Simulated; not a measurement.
**How far PBE and PBEsol part for AlN, pressure 5 GPa**

The parent structure is AlN in the rock salt structure (space group Fm-3m, No. 225; a = 4.071 Å; a model cell, its experimental status unchecked).

(Cell as relaxed with PBE.)

Levels (PAW): PBE (420 eV, no spin-orbit coupling); PBEsol (420 eV, no SOC).

Each level relaxes its own structure.

```
base                     PBE   PBEsol
-------------------  -------  -------
volume per atom      8.43 Å³  8.27 Å³
lattice parameter a  4.071 Å  4.045 Å
band gap             4.44 eV  4.55 eV
```

It is then changed as follows: cell and atoms relaxed at a pressure of 5 GPa.

```csv
quantity,PBE,PBEsol
volume per atom,8.27 Å³,?
band gap,4.62 eV,?
```

Task: Predict the PBEsol column.

Result: 
- volume per atom, PBEsol: 8.12 Å³
- band gap, PBEsol: 4.72 eV

PBE's volume per atom lies 0.15 Å³ above PBEsol's (1.8 %); PBE's band gap lies 0.10 eV below PBEsol's. Neither level is exact; PBEsol is the comparison here, not a measurement.

Load acts through the strain it causes; cell and atoms are relaxed under it. No phonon test of stability was made. Competing high-pressure phases were not computed. The base started in Pnma and relaxed to Fm-3m at this level. This is not the structure that AlN has at room temperature and ambient pressure.
